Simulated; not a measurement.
# rock-salt TaN (0 0 1) on polar orthorhombic HfO2 (1 0 0), half a monolayer of O at both interfaces (film strained to the substrate, faces as cut)

A periodic stack without vacuum, rock-salt TaN (0 0 1) on polar orthorhombic HfO2 (1 0 0), half a monolayer of O at both interfaces (film strained to the substrate, faces as cut): substrate slab Hf24O48, film N30Ta30O2, surface cells [[-1, 1], [-1, -1]] and [[-3, -1], [-1, -2]], film strained by +2.6 and +3.3 %, faces Hf/Hf and NTa/NTa as cut (like faces can put a slab off its formula).

The start was prepared with a machine-learned potential, and the result is one local minimum, with the in-plane cell held and forces under 0.04 eV/Å; the film can end far from its bulk form.

Method: PBE (plane waves to 420 eV, PAW). Spin–orbit coupling is left out; the runs are not spin-polarised; PBE gaps are too small against experiment. Its k-point mesh 4×4×1, Fermi–Dirac width 0.05 eV.

- interface area: 51.7 Å²
- period: 33.08 Å
- gaps between the outermost planes at the two interfaces: 0.52 and 0.05 Å
- Hf–Ta contacts across the interfaces within 1.22 times the sum of covalent radii: 8, mean 3.75 Å
- Hf–O contacts across the interfaces within 1.22 times the sum of covalent radii: 2, mean 1.97 Å
- O–Ta contacts across the interfaces within 1.22 times the sum of covalent radii: 2, mean 1.91 Å
- Hf–N contacts across the interfaces within 1.22 times the sum of covalent radii: 1, mean 2.51 Å

```
CELL_PARAMETERS angstrom
      7.18958    -0.00027     0.17055
     -0.04537     7.19139     0.01105
      0.16921     1.85389    33.09578
ATOMIC_POSITIONS crystal
  Hf 0.33852 0.86769 0.10180
  Hf 0.84799 0.42693 0.11148
  Hf 0.58540 0.64294 0.17950
  Hf 0.11780 0.13107 0.17054
  Hf 0.81048 0.89143 0.10225
  Hf 0.33456 0.40394 0.08747
  Hf 0.60258 0.20048 0.02928
  Hf 0.05407 0.66960 0.03811
  O  0.17430 0.85031 0.15680
  O  0.66360 0.37773 0.16225
  O  0.43148 0.60671 0.12603
  O  0.87830 0.13495 0.12846
  O  0.77457 0.25932 0.98168
  O  0.32084 0.67341 0.05521
  O  0.62695 0.34241 0.07742
  O  0.06904 0.90398 0.07284
  O  0.58856 0.96338 0.06506
  O  0.06020 0.41217 0.06733
  O  0.35998 0.29300 0.02712
  O  0.80613 0.65765 0.06835
  O  0.29877 0.14596 0.11574
  O  0.85437 0.67550 0.14454
  O  0.57693 0.90718 0.14635
  O  0.10091 0.41168 0.14694
  Hf 0.35146 0.78378 0.26840
  Hf 0.85593 0.34066 0.27058
  Hf 0.61228 0.56085 0.33998
  Hf 0.12830 0.05166 0.33576
  Hf 0.82653 0.83152 0.25965
  Hf 0.33789 0.30865 0.25452
  Hf 0.63497 0.11713 0.18668
  Hf 0.07382 0.61175 0.19070
  O  0.19353 0.76993 0.32493
  O  0.68417 0.29131 0.32476
  O  0.44037 0.52319 0.28911
  O  0.90204 0.05234 0.29201
  O  0.88803 0.01735 0.20605
  O  0.35319 0.56207 0.21195
  O  0.62492 0.25092 0.24265
  O  0.10173 0.76737 0.24276
  O  0.57414 0.85264 0.22730
  O  0.07287 0.33416 0.22679
  O  0.35558 0.15151 0.20021
  O  0.81192 0.58713 0.22131
  O  0.30864 0.05450 0.28205
  O  0.86412 0.59099 0.29999
  O  0.60216 0.82908 0.30860
  O  0.12105 0.33221 0.30738
  Hf 0.37567 0.68048 0.42728
  Hf 0.89206 0.23138 0.43116
  Hf 0.48714 0.53640 0.50912
  Hf 0.13761 0.94550 0.48764
  Hf 0.82976 0.70570 0.42696
  Hf 0.35459 0.21570 0.41772
  Hf 0.65574 0.03263 0.35099
  Hf 0.09598 0.52877 0.35217
  O  0.24833 0.67919 0.49924
  O  0.58039 0.28239 0.52963
  O  0.42864 0.42541 0.45517
  O  0.90367 0.94096 0.45817
  O  0.90564 0.94336 0.37206
  O  0.37700 0.47900 0.37566
  O  0.64017 0.16580 0.40823
  O  0.11214 0.66650 0.41028
  O  0.59524 0.75929 0.38938
  O  0.09407 0.25260 0.38613
  O  0.37508 0.06486 0.36363
  O  0.83600 0.51077 0.37864
  O  0.34240 0.94937 0.44363
  O  0.84296 0.45772 0.45840
  O  0.60983 0.72194 0.47183
  O  0.13919 0.21102 0.46430
  N  0.92229 0.04387 0.65775
  N  0.53860 0.21783 0.65725
  N  0.76935 0.64055 0.65765
  N  0.35624 0.81313 0.65368
  N  0.14959 0.43018 0.65827
  N  0.88816 0.36749 0.58277
  N  0.46056 0.55789 0.58431
  N  0.67026 0.95316 0.59176
  N  0.30149 0.18806 0.59029
  N  0.06119 0.72647 0.59574
  N  0.95146 0.02004 0.78930
  N  0.53320 0.18685 0.78837
  N  0.71796 0.58772 0.78856
  N  0.32600 0.80344 0.78724
  N  0.10219 0.41599 0.79074
  N  0.83809 0.31822 0.72243
  N  0.44987 0.54462 0.71914
  N  0.60786 0.93758 0.72383
  N  0.23318 0.11323 0.72216
  N  0.03467 0.69644 0.72305
  N  0.89927 0.98662 0.92266
  N  0.49597 0.16918 0.91995
  N  0.69826 0.57603 0.92159
  N  0.31533 0.78433 0.92017
  N  0.10241 0.37671 0.92538
  N  0.81769 0.29258 0.85678
  N  0.44263 0.50272 0.85130
  N  0.59277 0.90198 0.85268
  N  0.21665 0.06345 0.85227
  N  0.02725 0.67172 0.85383
  Ta 0.83935 0.34104 0.65400
  Ta 0.47910 0.53187 0.65353
  Ta 0.63753 0.92161 0.65716
  Ta 0.24064 0.12828 0.65486
  Ta 0.05389 0.77387 0.65866
  Ta 0.93955 0.07943 0.59301
  Ta 0.59107 0.26145 0.58675
  Ta 0.76964 0.63434 0.59496
  Ta 0.30567 0.90259 0.59227
  Ta 0.16381 0.44093 0.59682
  Ta 0.81008 0.29348 0.78914
  Ta 0.41427 0.49647 0.78490
  Ta 0.65498 0.89983 0.78745
  Ta 0.24113 0.13757 0.78721
  Ta 0.01450 0.72177 0.78820
  Ta 0.92177 0.01249 0.72408
  Ta 0.53018 0.24634 0.72219
  Ta 0.73850 0.65526 0.72351
  Ta 0.31586 0.82098 0.71998
  Ta 0.16576 0.41718 0.72540
  Ta 0.82423 0.30124 0.92472
  Ta 0.38286 0.46170 0.91512
  Ta 0.62932 0.86943 0.91443
  Ta 0.19161 0.07260 0.91488
  Ta 0.00430 0.68390 0.92228
  Ta 0.91060 0.98063 0.85517
  Ta 0.49770 0.20760 0.85494
  Ta 0.73550 0.61742 0.85479
  Ta 0.30246 0.76658 0.85527
  Ta 0.13261 0.37622 0.85662
  O  0.10238 0.00547 0.54538
  O  0.00757 0.68726 0.98024
```
